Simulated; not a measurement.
# Li2S: biaxial strain −1.50 %, plane normal [001], relaxed out of plane

Consider Li2S in the anti-fluorite structure (space group Fm-3m, No. 225; a = 5.655 Å). Axes: x, y, z lie along the cube axes.

One thing is altered: biaxial strain −1.50 %, plane normal [001], relaxed out of plane (Cartesian); in-plane vectors clamped, the third vector and the atoms free.

All numbers come from PBEsol (plane waves to 420 eV, PAW, without spin-orbit coupling). Settings: 10×10×10 k-points, 0.05 eV Fermi–Dirac smearing.

The volume per atom falls by 0.34 Å³ (15.07 Å³ → 14.73 Å³) and the space group goes from Fm-3m (No. 225) to I4/mmm (No. 139). The shortest interatomic distance shrinks by 0.0184 Å to 2.430 Å and the energy goes up by 2.1 meV/atom. The band gap drops by 0.077 eV, from 3.20 eV to 3.13 eV and the gap character is indirect, Γ → X. The electron mass becomes 0.61 mₑ along k, 0.33 mₑ across (at X) (base: 0.62 mₑ along k, 0.33 mₑ across (at X)) and the valence-band top at Γ (three highest levels, from the VBM) changes from 0.00, 0.00, 0.00 eV to 0.00, 0.00, -0.08 eV. The valley order (the lowest conduction-band minima on the path, energy above the VBM, named in the base's zone) changes from X along ⟨100⟩ 3.20 eV; Γ 4.21 eV to X along [100] 3.13 eV; X along [001] 3.23 eV; Γ 4.30 eV and the out-of-plane strain is +0.73 %. The ratio −ε⊥/ε∥ comes out as 0.49 and the mean in-plane stress (compression positive) is +1.5 GPa.

Effective masses come from finite differences of ±0.01 Å⁻¹. Along k means along the line from Γ to the band edge. Stability against distortions was not tested. k-point labels follow each cell's own Brillouin zone.

The program is an electronic-structure code.
